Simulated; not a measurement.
Ru on the 1x1 (0001) surface of hcp Ru, one in a 2x2 cell, energies for each (25.7 Å²). Energies are against an atom of hcp Ru, without zero-point or thermal terms; each row is named by its start.

Level of theory: PBE (plane waves to 420 eV, PAW).

Set-up: 17 atoms, 6.3 Å thick at the start under the adsorbate (thin: gaps and levels are the slab's own); mesh 6x6x1; 0.1 eV smearing; dipole correction on; 8 atoms held, the rest relaxed; each run with such symmetry as its start has; spin-polarised, no spin-orbit, no U, no dispersion correction.

A negative adsorption energy means that the adsorbate is more stable on the surface than in its reference. Starts that drift may end in the same place. Heights count from the host atoms within 0.3 Å of the top one.

```csv
starting site,E_ads (eV),height (Å),nearest host atom (Å),bonded to,Δ work function (eV),lateral drift (Å),moment (μB)
top Ru,3.02,2.06,Ru 2.22,1 Ru,-1.23,0.0,2.1
hollow Ru-Ru-Ru,1.79,1.68,Ru 2.38,3 Ru,-1.11,0.0,0.0
hollow Ru-Ru-Ru over Ru at depth 2.1 Å,1.44,1.70,Ru 2.39,3 Ru,-1.22,0.0,0.0
bridge Ru-Ru (span 2.7 Å),1.44,1.70,Ru 2.39,3 Ru,-1.22,0.8,0.0
```
